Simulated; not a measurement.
Base system: CaO in the rock salt structure (space group Fm-3m, No. 225; a = 4.831 Å).

Method: PBE (PAW; 420 eV plane waves; no SOC).

Carriers are added at fixed cell with a uniform background; the Fermi–Dirac width is that of 300 K.

One change was made to it. Results:

The Fermi level relative to the doped band's edge (positive inside the band; to 0.05 eV) is +0.15 eV; the gap character remains indirect, Γ → X.

Which change produced these results?
A. electrons 3.0×10^21 cm⁻³
B. electrons 5.0×10^20 cm⁻³
C. electrons 1.0×10^22 cm⁻³

B, electrons 5.0×10^20 cm⁻³. For comparison, the Fermi level from band edge in the other runs: electrons 1.0×10^22 cm⁻³ gives +1.10 eV; electrons 3.0×10^21 cm⁻³ gives +0.55 eV.

Charged cell with a jellium background: band edges are those of the host's band count, energies are not comparable with the neutral cell, and many-body gap narrowing is missing. Stability against distortions was not tested.
